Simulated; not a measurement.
The starting structures come from a database of crystals and need not be the phases stable at ambient conditions.

By PBEsol, the system below comes out a metal.

Without scattering a metal conducts by its projected Fermi surface.

Given:

```
TaC
1.0
    3.15921     0.00000     0.00000
    0.00000     3.15921     0.00000
    1.57961    -1.57961     2.30092
Ta C
1 1
Direct
  0.00000   0.00000   0.00000
  0.50000   0.50000   0.00000
```

Space group of this cell: I4/mmm. The cell is strained (lengths along the current scaled by 1.03, ions clamped); by PBEsol its mean pressure is -14.5 GPa.

The current flows along the normal of the first two printed cell vectors, the (001) (indices of the unstrained crystal) plane of the conventional cell. No spin-orbit coupling; the value is a mean over 0.1 eV about the Fermi level.

**Question.** State the ballistic conductance per area according to PBEsol run with an electronic-structure code.

**Answer.** 0.92 × 10¹⁵ S/m² for both spins.
